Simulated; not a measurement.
A geometry from early in the relaxation of the (000-1) surface of wurtzite GaN, N-terminated, 2x2 with 3 H on 4 top atoms (bottom of the slab: 3 H on 4 bottom sites).

Host crystal: wurtzite GaN, with a band gap (PBE, scalar-relativistic without spin-orbit coupling).

```yaml
crystal:
  lattice:
    - [6.43695, 0.00000, 0.00000]
    - [-3.21848, 5.57456, 0.00000]
    - [0.00000, 0.00000, 30.00000]
  atoms:
    - { symbol: Ga, position: [0.33333, 0.16667, 0.32296] }
    - { symbol: Ga, position: [0.83333, 0.16667, 0.32296] }
    - { symbol: Ga, position: [0.33333, 0.66667, 0.32296] }
    - { symbol: Ga, position: [0.83333, 0.66667, 0.32296] }
    - { symbol: N, position: [0.16667, 0.33333, 0.34450] }
    - { symbol: N, position: [0.66667, 0.33333, 0.34450] }
    - { symbol: N, position: [0.16667, 0.83333, 0.34450] }
    - { symbol: N, position: [0.66667, 0.83333, 0.34450] }
    - { symbol: Ga, position: [0.16667, 0.33333, 0.41034] }
    - { symbol: Ga, position: [0.66667, 0.33333, 0.41034] }
    - { symbol: Ga, position: [0.16667, 0.83333, 0.41034] }
    - { symbol: Ga, position: [0.66667, 0.83333, 0.41034] }
    - { symbol: N, position: [0.33333, 0.16667, 0.43189] }
    - { symbol: N, position: [0.83333, 0.16667, 0.43189] }
    - { symbol: N, position: [0.33333, 0.66667, 0.43189] }
    - { symbol: N, position: [0.83333, 0.66667, 0.43189] }
    - { symbol: Ga, position: [0.33333, 0.16667, 0.49773] }
    - { symbol: Ga, position: [0.83333, 0.16667, 0.49773] }
    - { symbol: Ga, position: [0.33333, 0.66667, 0.49773] }
    - { symbol: Ga, position: [0.83333, 0.66667, 0.49773] }
    - { symbol: N, position: [0.16667, 0.33333, 0.51927] }
    - { symbol: N, position: [0.66667, 0.33333, 0.51927] }
    - { symbol: N, position: [0.16667, 0.83333, 0.51927] }
    - { symbol: N, position: [0.66667, 0.83333, 0.51927] }
    - { symbol: Ga, position: [0.16667, 0.33333, 0.58511] }
    - { symbol: Ga, position: [0.66667, 0.33333, 0.58511] }
    - { symbol: Ga, position: [0.16667, 0.83333, 0.58511] }
    - { symbol: Ga, position: [0.66667, 0.83333, 0.58511] }
    - { symbol: N, position: [0.33333, 0.16667, 0.60666] }
    - { symbol: N, position: [0.83333, 0.16667, 0.60666] }
    - { symbol: N, position: [0.33333, 0.66667, 0.60666] }
    - { symbol: N, position: [0.83333, 0.66667, 0.60666] }
    - { symbol: Ga, position: [0.33333, 0.16667, 0.67250] }
    - { symbol: Ga, position: [0.83333, 0.16667, 0.67250] }
    - { symbol: Ga, position: [0.33333, 0.66667, 0.67250] }
    - { symbol: Ga, position: [0.83333, 0.66667, 0.67250] }
    - { symbol: N, position: [0.16667, 0.33333, 0.69404] }
    - { symbol: N, position: [0.66667, 0.33333, 0.69404] }
    - { symbol: N, position: [0.16667, 0.83333, 0.69404] }
    - { symbol: N, position: [0.66667, 0.83333, 0.69404] }
    - { symbol: H, position: [0.33333, 0.16667, 0.26996] }
    - { symbol: H, position: [0.83333, 0.16667, 0.26996] }
    - { symbol: H, position: [0.33333, 0.66667, 0.26996] }
    - { symbol: H, position: [0.16667, 0.33333, 0.73004] }
    - { symbol: H, position: [0.66667, 0.33333, 0.73004] }
    - { symbol: H, position: [0.16667, 0.83333, 0.73004] }
```

Slab: 46 atoms, 13.8 Å thick at the start with caps and adatoms (thin: gaps and levels are the slab's own); k 4x4x1, smearing 0.025 eV, dipole-corrected; one frame; held to the start's symmetry, so lower structures may exist; no spin, no spin-orbit, no U.

### Question
Which of the free atoms feel forces over three tenths of the largest in PBE, and what are they? Held atoms (counted from 1): 9, 10, 11, 12, 13, 14, 15, 16.

### Answer


| atom | Fx (eV/Å) | Fy | Fz |
|---|---|---|---|
| Ga4 | 0.00 | 0.00 | 2.43 |
| Ga34 | 0.00 | -1.99 | 0.51 |
| Ga35 | 1.72 | 0.99 | 0.51 |
| Ga36 | -1.72 | 0.99 | 0.50 |
| H44 | 0.00 | 0.00 | -1.90 |
| H45 | 0.00 | 0.00 | -1.90 |
| H46 | 0.00 | 0.00 | -1.90 |
| N37 | 0.00 | 0.00 | 1.53 |
| N38 | 0.00 | 0.00 | 1.53 |
| N39 | 0.00 | 0.00 | 1.53 |
| Ga2 | 0.41 | 0.24 | -1.30 |
| Ga3 | 0.00 | -0.48 | -1.30 |
| Ga1 | -0.41 | 0.24 | -1.30 |
| N5 | 0.00 | 0.00 | 1.22 |
